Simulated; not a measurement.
Step 7 of a relaxation of a melt-quenched model of amorphous Si₂₄O₅₁Mo. It is a model cell: composition and starting density were chosen by hand, and all elements were melted together.

```
CELL_PARAMETERS angstrom
     10.81416     0.15326     0.22028
      0.15326    11.03814     0.00389
      0.22028     0.00389     9.88650
ATOMIC_POSITIONS crystal
  Si 0.60864 0.19621 0.31796
  Si 0.28982 0.01269 0.49029
  Si 0.94528 0.90149 0.81484
  Si 0.34896 0.80715 0.11950
  Si 0.23179 0.75168 0.42396
  Si 0.97315 0.10569 0.65177
  Si 0.19338 0.22705 0.67413
  Si 0.67365 0.25116 0.01539
  Si 0.96634 0.85656 0.52245
  Si 0.54939 0.63717 0.98387
  Si 0.39363 0.38174 0.33297
  Si 0.25562 0.46273 0.50867
  Si 0.96778 0.61047 0.20434
  Si 0.23292 0.02975 0.18325
  Si 0.97382 0.50320 0.51114
  Si 0.70980 0.61733 0.22675
  Si 0.56923 0.01201 0.52814
  Si 0.72993 0.06824 0.77331
  Si 0.92751 0.35373 0.08747
  Si 0.42607 0.41504 0.03098
  Si 0.19489 0.25438 0.98656
  Si 0.68616 0.77059 0.46064
  Si 0.80410 0.36718 0.36046
  Si 0.10230 0.82072 0.06138
  O  0.28742 0.86564 0.50808
  O  0.46534 0.24704 0.32121
  O  0.29953 0.75424 0.26791
  O  0.65769 0.64831 0.56093
  O  0.89585 0.30548 0.24189
  O  0.58484 0.86599 0.51835
  O  0.79569 0.93932 0.82571
  O  0.24059 0.38784 0.35802
  O  0.69049 0.28511 0.40799
  O  0.11207 0.94810 0.14671
  O  0.73909 0.49418 0.30972
  O  0.07005 0.70572 0.15783
  O  0.42805 0.05390 0.51684
  O  0.36107 0.95365 0.13723
  O  0.65242 0.65762 0.85178
  O  0.21599 0.20352 0.83453
  O  0.88542 0.57386 0.64251
  O  0.07929 0.79267 0.43181
  O  0.44860 0.53955 0.94156
  O  0.63746 0.57851 0.09576
  O  0.10441 0.48146 0.57111
  O  0.97361 0.00612 0.52375
  O  0.61468 0.04649 0.67682
  O  0.97888 0.57324 0.36445
  O  0.82969 0.81196 0.46758
  O  0.01720 0.02710 0.78540
  O  0.96770 0.81225 0.68226
  O  0.04708 0.28813 0.01196
  O  0.96722 0.49500 0.10146
  O  0.23623 0.05416 0.34481
  O  0.54500 0.32601 0.99009
  O  0.21590 0.09056 0.60727
  O  0.67965 0.14496 0.90346
  O  0.48096 0.75742 0.04899
  O  0.29033 0.36555 0.00137
  O  0.63680 0.72091 0.31868
  O  0.80001 0.33413 0.00329
  O  0.99774 0.83419 0.94747
  O  0.88471 0.38878 0.49208
  O  0.22987 0.15563 0.10116
  O  0.43054 0.45071 0.19032
  O  0.24391 0.78602 0.00552
  O  0.63535 0.06530 0.38993
  O  0.25711 0.62120 0.48935
  O  0.83707 0.68319 0.18240
  O  0.82811 0.14575 0.68257
  O  0.41809 0.45576 0.47105
  O  0.27004 0.34232 0.62326
  O  0.66760 0.43282 0.70386
  O  0.66651 0.18787 0.16379
  O  0.04307 0.23399 0.64488
  Mo 0.72227 0.57314 0.70259
```

These are PBE, scalar-relativistic without spin-orbit coupling (plane waves to 420 eV, PAW) values and carry that method's errors. Sampling: the zone centre alone; Fermi-Dirac width 0.02 eV; no spin polarisation.

Give the forces on the atoms.


```csv
atom,Fx,Fy,Fz
Si1,0.05,0.03,0.10
Si2,-0.09,0.02,0.05
Si3,-0.03,-0.05,0.01
Si4,-0.03,0.00,-0.03
Si5,-0.09,0.08,-0.03
Si6,-0.05,-0.05,-0.01
Si7,-0.03,-0.07,-0.03
Si8,0.00,0.03,-0.07
Si9,0.02,0.01,0.07
Si10,-0.03,-0.03,0.05
Si11,-0.06,-0.01,-0.01
Si12,0.01,-0.06,-0.02
Si13,-0.07,0.07,0.01
Si14,0.00,0.05,-0.02
Si15,-0.19,0.00,0.07
Si16,0.03,-0.06,-0.11
Si17,-0.13,0.08,-0.02
Si18,-0.11,-0.02,0.04
Si19,0.06,-0.05,0.08
Si20,0.08,-0.07,0.05
Si21,-0.04,-0.03,0.03
Si22,0.08,-0.05,-0.08
Si23,0.05,-0.08,-0.14
Si24,-0.10,0.03,-0.02
O25,0.01,0.00,0.01
O26,0.06,-0.05,-0.04
O27,0.01,-0.03,-0.01
O28,-0.03,0.26,-0.21
O29,-0.04,0.06,-0.04
O30,0.06,-0.09,0.17
O31,-0.03,0.03,-0.03
O32,0.05,0.00,0.01
O33,-0.06,-0.04,-0.06
O34,0.03,0.01,0.01
O35,0.01,0.06,-0.02
O36,0.02,-0.04,0.00
O37,0.15,0.01,-0.05
O38,-0.01,0.00,-0.02
O39,-0.11,0.04,0.12
O40,-0.04,0.02,0.04
O41,-0.04,0.00,0.08
O42,0.05,-0.02,0.00
O43,0.02,0.05,-0.03
O44,0.04,0.06,-0.03
O45,0.00,-0.03,-0.01
O46,-0.01,-0.03,-0.03
O47,0.07,0.03,0.01
O48,0.03,-0.02,-0.03
O49,-0.11,-0.04,-0.05
O50,0.00,0.02,-0.01
O51,0.01,0.01,-0.04
O52,-0.01,-0.01,0.01
O53,-0.02,-0.01,-0.01
O54,-0.06,-0.03,-0.02
O55,-0.03,0.04,-0.03
O56,0.07,0.01,0.03
O57,0.12,-0.09,0.07
O58,0.04,-0.03,-0.03
O59,-0.02,0.05,-0.05
O60,0.09,0.02,0.15
O61,0.00,0.01,0.02
O62,0.06,0.01,0.02
O63,0.05,-0.02,-0.05
O64,0.03,-0.03,0.03
O65,0.00,-0.03,-0.01
O66,0.05,-0.01,0.01
O67,-0.01,0.00,0.04
O68,0.04,0.01,0.03
O69,0.01,-0.01,0.01
O70,0.01,-0.01,-0.04
O71,-0.02,0.03,0.04
O72,0.02,0.08,-0.02
O73,0.16,0.20,0.05
O74,-0.09,-0.05,0.05
O75,0.05,0.02,0.00
Mo76,0.02,-0.21,0.00
```
(forces in eV/Å)
